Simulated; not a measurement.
Unnamed-code run on WS₂ (R3m, 3 atoms in the cell): self-consistent single point.

Level of theory: LDA (PW92), default PAW files made with PBE (plane waves; the unnamed code).

```yaml
crystal:
  lattice:
    - [1.58766, 0.91663, 6.47033]
    - [-1.58766, 0.91663, 6.47033]
    - [0.00000, -1.83327, 6.47033]
  atoms:
    - { symbol: W, position: [0.00325, 0.00325, 0.00325] }
    - { symbol: S, position: [0.41411, 0.41411, 0.41411] }
    - { symbol: S, position: [0.25392, 0.25392, 0.25392] }
```

Reference input (self-consistent single point, DFT, LDA (PW92), plane waves, default PAW files made with PBE): basis.ecutwfc = 420 eV; kpoints.mp_grid.grid = 9 9 9; hamiltonian.xc = lda; hamiltonian.pseudopotentials = {kind: paw} (the program's default PAW files); scf.occupations.method = fixed. This run's input differs from it in these lines:

```diff
@@ -20,3 +20,4 @@
   occupations:
-    method: fixed
+    method: fermi_dirac
+    width: 1.0
 output:
```

Output, abridged:

```
SCF iter   1: F=—  HF=-11873.237107 eV  |F-HF|=—  |Δ(HF+E_count)|=         —  Δρ=2.01e-2  dr2=4.53e-1  ethr=1.77e-3  ⟨swp⟩=5.0  Hψ=10607  notcnv=0
all-band conjugate gradients solve this SCF's bands
preconditioner: auto → LDOS
SCF iter   2: F=—  HF=-11873.168350 eV  |F-HF|=—  |Δ(HF+E_count)|=   6.88e-2  Δρ=6.50e-3  dr2=4.68e-2  ethr=1.74e-3  ⟨swp⟩=1.0  Hψ=2805  notcnv=0
SCF iter   3: F=—  HF=-11873.160621 eV  |F-HF|=—  |Δ(HF+E_count)|=   7.73e-3  Δρ=8.44e-4  dr2=8.08e-4  ethr=1.80e-4  ⟨swp⟩=1.6  Hψ=2427  notcnv=0
SCF iter   4: F=—  HF=-11873.160484 eV  |F-HF|=—  |Δ(HF+E_count)|=   1.36e-4  Δρ=1.75e-4  dr2=1.45e-5  ethr=3.11e-6  ⟨swp⟩=2.2  Hψ=3151  notcnv=0
SCF iter   5: F=—  HF=-11873.160479 eV  |F-HF|=—  |Δ(HF+E_count)|=   5.22e-6  Δρ=3.83e-5  dr2=9.42e-7  ethr=5.58e-8  ⟨swp⟩=2.1  Hψ=3509  notcnv=0
SCF iter   6: F=—  HF=-11873.160479 eV  |F-HF|=—  |Δ(HF+E_count)|=   9.00e-8  Δρ=1.25e-5  dr2=1.34e-7  ethr=3.85e-10  ⟨swp⟩=7.7  Hψ=10334  notcnv=0
SCF iter   7: F=-11873.160479 eV  HF=-11873.160479 eV  |F-HF|=3.82e-9  |Δ(HF+E_count)|=   2.92e-8  Δρ=3.04e-6  dr2=6.62e-9  ethr=3.85e-10  ⟨swp⟩=4.0  Hψ=5874  notcnv=0
SCF 1 converged in 7 iterations: F = -11873.160479 eV  dr2 = 6.62e-9
Free energy (F): -11873.160479 eV
Internal energy: -11868.648391 eV  (E = F + TS)
E sigma→0 (E₀):  -11870.904435 eV
Entropy (-TS):   -4.512088 eV (-1504.029 meV/atom)
Fermi energy:    10.643662 eV
--- Forces (eV/Å), atoms counted from 1 ---
  atom   1  W      0.00000000     0.00000000    -0.99336719
  atom   2  S     -0.00000000    -0.00000000     1.12189755
  atom   3  S      0.00000000    -0.00000000    -0.12854395
--- Stress (GPa, compression-positive) ---
        3.966124       0.000000      -0.000000
        0.000000       3.966124      -0.000000
       -0.000000      -0.000000       3.851910
  P = ⅓ Tr σ = 3.9281 GPa (39.281 kbar)
  The stress holds the Pulay correction. Without it, at fixed plane waves, as pw.x and ABINIT print it: P = 3.9040 GPa
```

The run converged in 7 iterations. Against the reference run the free energy falls by 520 meV/atom, the pressure goes from -4.14 to 3.93 GPa and the largest force goes from 1.587 to 1.122 eV/Å.

The starting cell comes from a database of computed structures (which also holds hypothetical and non-ambient phases and stackings), without a prior relaxation at this level. Its lattice was rescaled by up to half a per cent. One atom was moved a little off its site on purpose. Spin-orbit coupling is off. Spin polarisation is off. The positive pressure is an effect of the 1 eV smearing, which is far too wide for the ground state of this semiconductor: with fixed occupations the same cell has a pressure of -4.14 GPa. Forces in this geometry exceed 1 eV/Å. The unnamed code's pressure includes its estimate of the finite-basis (Pulay) stress.

Keys are those of the unnamed code.
